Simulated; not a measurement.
Subject: the formation energy of CdTe (P3₂21) from the elements. Reaction: Te (P3₁21) + Cd (hcp) → CdTe (P3₂21). Negative: the products are lower in energy. The value is per atom of the solid.

CdTe (P3₂21), 6 atoms in the cell; this is a structure built by hand that this text hasn't matched to a measured one, k-point mesh 12×12×4 on the run's own vectors.
```xyz
6
Lattice="4.4935 0.0000 0.0000 -2.2467 3.8915 0.0000 0.0000 0.0000 10.3757" Properties=species:S:1:pos:R:3 pbc="T T T"
Cd     2.5563     0.0000     6.9171
Cd    -1.2781     2.2138     3.4586
Cd     0.9686     1.6777     0.0000
Te     2.4101     0.0000     1.7293
Te    -1.2050     2.0872     8.6464
Te     1.0417     1.8043     5.1878
```

Te (P3₁21), 3 atoms in the cell, k-point mesh 12×12×6 on the run's own vectors. Conventional cell: a = b = 4.316 Å, c = 5.967 Å, α = β = 90.00°, γ = 120.00°.

Cd (hcp, P6₃/mmc), 2 atoms in the cell, k-point mesh 24×24×10 on the run's own vectors. Conventional cell: a = b = 2.984 Å, c = 5.537 Å, α = β = 90.00°, γ = 120.00°.

Plane-wave PAW calculations with the program, its default PAW set, cutoff 420 eV, 500 eV for r2SCAN. The structures are at rest with PBE+D3(BJ); other levels are single points on them. HSE06 runs on coarser k-point meshes, mended by the PBE difference between the two meshes. Some cells are metallic or hold partly filled levels, where a hybrid on a coarse mesh is less sure. Neutral cells; Fermi-Dirac smearing of at most 0.10 eV in the solids, energies taken to zero width. The lattices are those relaxed with PBE+D3(BJ), so at other levels the solids can be strained, which adds to the spread. A dispersion term (D3(BJ), or D4 for r2SCAN) was computed beside these levels and is taken off wherever the name lacks it. Static lattices, no vibrational contributions. Cells are local rest points, mostly with their start's symmetry. Spin-orbit coupling is left out.

### Question
Estimate the value that r2SCAN returns for this input.

### Answer
-0.48 eV/atom, for Te (P3₁21) + Cd (hcp) → CdTe (P3₂21).

### Question
How does the value move with the functional?

### Answer
```csv
Level,value (eV/atom),less r2SCAN
PBE,-0.36,0.12
PBE+D3(BJ),-0.30,0.18
HSE06,-0.49,-0.01
```

The levels shown span 0.19 eV/atom, from HSE06 (-0.49) to PBE+D3(BJ) (-0.30).
